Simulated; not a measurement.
Start from Mg in the hcp (Mg type) structure (space group P6_3/mmc, No. 194; a = 3.186 Å, c = 5.223 Å). Axes: x lies along a and z along c of the hexagonal cell.

(Cell as relaxed with PBE.)

Levels (PAW, earlier PAW set): PBE (420 eV, spin-orbit coupling left out); r2SCAN (500 eV, spin-orbit coupling left out).

Each level relaxes its own structure, on a 17×17×9 k-mesh for the bulk. The cell's shape still depends on the mesh: from a 12×12×6 mesh to this one, a shifts by more than the two levels differ, while the volume hardly moves.

| base | PBE | r2SCAN |
|---|---|---|
| volume per atom | 22.96 Å³ | 22.63 Å³ |
| lattice parameter a | 3.186 Å | 3.175 Å |
| band gap | zero | zero |

One thing is altered: a free-standing slab of 3 layers (3 atoms, 1 a layer) is cut normal to the z axis, with 15 Å of vacuum and the in-plane cell held at bulk; forces were under the threshold from the start, so the atoms kept their bulk positions.

```csv
quantity,PBE,r2SCAN
excess energy per area of both faces (slab less bulk energy over the cell's area: twice a surface energy) (uncertain by up to 0.06 J/m²),1.13 J/m²,1.26 J/m²
band gap,zero,zero
```

PBE's excess energy per area of both faces lies 0.13 J/m² below r2SCAN's; the two agree on the band gap. Neither level is exact; r2SCAN is the comparison here, not a measurement.

Slab and bulk use different k-meshes, which limits the precision of the excess energy. Stability against distortions was not tested.
